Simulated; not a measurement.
Start of a relaxation of (Ru,Mo) alloy cell MoRu3 (hexagonal close-packed start), prepared with a machine-learned potential:

```yaml
crystal:
  lattice:
    - [0.01305, -4.74787, -4.40190]
    - [-0.00242, 4.76924, -4.42543]
    - [5.49154, -0.01963, 4.40691]
  atoms:
    - { symbol: Ru, position: [0.59220, 0.41239, 0.24749] }
    - { symbol: Ru, position: [0.20814, 0.54400, 0.99713] }
    - { symbol: Mo, position: [0.68809, 0.01497, 0.98960] }
    - { symbol: Ru, position: [0.33721, 0.16567, 0.75758] }
    - { symbol: Ru, position: [0.45709, 0.78974, 0.50181] }
    - { symbol: Ru, position: [0.95826, 0.28992, 0.49082] }
    - { symbol: Ru, position: [0.08705, 0.92532, 0.25666] }
    - { symbol: Ru, position: [0.82896, 0.66767, 0.74413] }
    - { symbol: Mo, position: [0.54814, 0.20031, 0.49570] }
    - { symbol: Mo, position: [0.17606, 0.34222, 0.24709] }
    - { symbol: Ru, position: [0.66585, 0.83237, 0.25682] }
    - { symbol: Ru, position: [0.28517, 0.95781, 0.00352] }
    - { symbol: Ru, position: [0.41175, 0.56947, 0.74500] }
    - { symbol: Ru, position: [0.91373, 0.09419, 0.75902] }
    - { symbol: Ru, position: [0.04799, 0.71201, 0.50094] }
    - { symbol: Mo, position: [0.79433, 0.48196, 0.00668] }
```

Level of theory: r2SCAN (plane waves to 500 eV, PAW). No spin–orbit coupling; the runs are not spin-polarised. Its k-point mesh 6×6×6, Fermi–Dirac width 0.05 eV.

Held fixed: nothing of the cell; free forces relaxed under 0.03 eV/Å.

**Question.** What does it relax into, and how much energy is released?

**Answer.** The energy falls by 0.414 eV, and the end has space group P1.

```yaml
crystal:
  lattice:
    - [-0.01675, -4.72595, -4.33960]
    - [0.01659, 4.72702, -4.34096]
    - [5.46398, 0.01873, 4.34036]
  atoms:
    - { symbol: Ru, position: [0.58742, 0.41490, 0.24928] }
    - { symbol: Ru, position: [0.21101, 0.54290, 0.99818] }
    - { symbol: Mo, position: [0.69559, 0.02744, 0.99473] }
    - { symbol: Ru, position: [0.33044, 0.16151, 0.74806] }
    - { symbol: Ru, position: [0.45475, 0.79063, 0.49734] }
    - { symbol: Ru, position: [0.95670, 0.29193, 0.49886] }
    - { symbol: Ru, position: [0.08272, 0.91470, 0.25140] }
    - { symbol: Ru, position: [0.83436, 0.66898, 0.74623] }
    - { symbol: Mo, position: [0.54660, 0.20734, 0.49903] }
    - { symbol: Mo, position: [0.17177, 0.34236, 0.25386] }
    - { symbol: Ru, position: [0.66466, 0.83434, 0.25265] }
    - { symbol: Ru, position: [0.28740, 0.95765, 0.99944] }
    - { symbol: Ru, position: [0.41514, 0.58075, 0.75139] }
    - { symbol: Ru, position: [0.91729, 0.08365, 0.74838] }
    - { symbol: Ru, position: [0.04426, 0.70981, 0.50338] }
    - { symbol: Mo, position: [0.79989, 0.47112, 0.00778] }
```
